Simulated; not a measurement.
Registries of Mg-slab on MoS2 (MoS2 trigonal-prismatic (1H); layers strained to one cell); energies are over the lowest registry tried, which need not be among these:

A. parallel, no shift, started at 2.9 Å; facing Mg over Mo, second Mg layer over S
B. antiparallel, shifted by (2/3,1/3), started at 2.9 Å; facing Mg over Mo, second Mg layer over the empty hollow of the MoS2 hexagons
C. antiparallel, shifted by (1/3,2/3), started at 2.9 Å; facing Mg over the empty hollow, second Mg layer over S

Values marked by level come from PBE+D3(BJ) (plane waves to 420 eV, PAW); PBE (plane waves to 420 eV, PAW); r2SCAN (plane waves to 500 eV, PAW). Geometries and values that name no level are of the first. Spin–orbit coupling is left out; the runs are not spin-polarised. A dipole correction is on.

Problem. Order them by energy over the lowest registry, lowest first.

Solution. B (1.6 meV/Å²), C (7.3 meV/Å²), A (8.1 meV/Å²)
